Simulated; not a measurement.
Space group Pm-3m (No. 221); a = b = c = 4.815 Å, α = β = γ = 90.00°

```
atom  site  symmetry       x       y       z
----  ----  --------  ------  ------  ------
Cs      1a      m-3m  0.0000  0.0000  0.0000
Pb      1b      m-3m  0.5000  0.5000  0.5000
F       3c    4/mm.m  0.0000  0.5000  0.5000
```

The cell was generated from a structure type, relaxed within its symmetry, and need not be the phase found at ambient conditions. Spin-orbit coupling is not included. The cell is fixed at its relaxed static size. Melting and transitions to other phases are not modelled.

**Question.** Is this phase dynamically stable in the harmonic approximation, and at 300, 600 K by the stochastic self-consistent harmonic approximation in a 2×2×2 supercell, PBEsol functional, plane-wave PAW? Give the softest mode in each case.

**Answer.** Harmonic: softest mode 69i cm⁻¹ at q = (0.50, 0.50, 0.50), so unstable at the wave vectors of the supercell. 300 K: locally stable, softest second derivative of the free energy 17 cm⁻¹ (error 2) at q = (0.50, 0.50, 0.50), at 0.4 GPa in this cell. 600 K: locally stable, softest second derivative of the free energy 35 cm⁻¹ (error under 1) at q = (0.00, 0.00, 0.50), at 0.9 GPa in this cell. A stable verdict is local, and a supercell this small can stiffen soft modes, so the symmetric phase can look stable where the real crystal is distorted. The verdict is statistical, holds for these wave vectors and this fixed cell alone, and errs towards stability where frames are few. Wave vectors are fractions of the primitive cell's reciprocal vectors.
